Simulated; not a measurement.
Density of states of Cs2GaAgBr6 (Fm-3m, 10 atoms in the cell).

```yaml
crystal:
  lattice:
    - [0.00000, 5.49383, 5.49383]
    - [5.49383, 0.00000, 5.49383]
    - [5.49383, 5.49383, 0.00000]
  atoms:
    - { symbol: Cs, position: [0.75000, 0.75000, 0.75000] }
    - { symbol: Cs, position: [0.25000, 0.25000, 0.25000] }
    - { symbol: Ga, position: [0.00000, 0.00000, 0.00000] }
    - { symbol: Ag, position: [0.50000, 0.50000, 0.50000] }
    - { symbol: Br, position: [0.76259, 0.23741, 0.23741] }
    - { symbol: Br, position: [0.23741, 0.76259, 0.76259] }
    - { symbol: Br, position: [0.23741, 0.76259, 0.23741] }
    - { symbol: Br, position: [0.76259, 0.23741, 0.76259] }
    - { symbol: Br, position: [0.23741, 0.23741, 0.76259] }
    - { symbol: Br, position: [0.76259, 0.76259, 0.23741] }
```

Level of theory: LDA (PW92), default PAW files made with PBE (plane waves).

SCF settings: kpoints.mp_grid.grid = 3 3 3; hamiltonian.xc = lda; hamiltonian.pseudopotentials = {kind: paw} (the program's default PAW files); scf.occupations.method = gaussian; scf.occupations.width = 0.272 eV. Keys of the DOS step: output.dos.nscf_kmesh.grid = 3 3 3.

The starting cell comes from a database of computed structures (which also holds hypothetical and non-ambient phases and stackings), without a prior relaxation at this level. The run gives no clean gap (levels at the Fermi energy touch, overlap or are partly filled at this smearing), which alone does not show that the compound is a metal.

Total DOS (both spins), as means of the tabulated values in each energy bin; the zero is the program's Fermi level or highest filled level, and the curve is cut to this window:

```
E (eV) | states/eV/cell
    -7.75 |  0.00
    -7.25 |  0.00
    -6.75 | ############################## 24.0
    -6.25 | ##### 3.63
    -5.75 |  0.37
    -5.25 |  0.00
    -4.75 |  0.00
    -4.25 |  0.00
    -3.75 | ########### 8.92
    -3.25 | ######## 6.02
    -2.75 | ################## 14.4
    -2.25 | ########## 7.78
    -1.75 | ################ 12.7
    -1.25 | ######################## 19.0
    -0.75 | ################### 14.9
    -0.25 | ##### 4.32
     0.25 |  0.10
     0.75 |  0.39
```

The curve falls from 4.32 states/eV/cell in the bin just below zero to 0.10 in the bin just above it. The 3 3 3 mesh is coarse for a density of states, so the heights of single bins and the low values just above zero are rough.

Keys are those of the program.
